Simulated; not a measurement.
Defect: interstitial O in TiSi2 (Cmcm), neutral cell. Level of theory: PBE, PAW (plane waves to 420 eV).

Cell of 72 host sites held at the relaxed PBE lattice; a 2×1×2 k-point mesh shifted by half a step along a and c; Fermi-Dirac width 0.10 eV, spin-restricted; finite-size errors left in. Static, classical nuclei. Sites that were not tried may lie lower. The start lies 0.19 eV above the lowest site run (PBE).

Barriers: single points on a 3×2×4 k-point mesh shifted by half a step at the bands' geometries.

The step: a concerted move, in which O travels most; the atom moves 1.33 Å along (0.04, 0.10, 0.00) of the unit cell; the moving atom starts with neighbours Si at 1.66; 2 Ti at 2.07, Ti at 2.11 Å and ends with Si at 1.71, Si at 1.83; 2 Ti at 2.09 Å.

Question: What migration barrier of this step does PBE, PAW give?

Answer: 0.57 eV forward and 0.76 eV backward. At the saddle the moving atom has neighbours Si at 1.66; 2 Ti at 2.02 Å. The saddle point's order was not checked, and it lies on a symmetry element of the cell, where a band can be held.
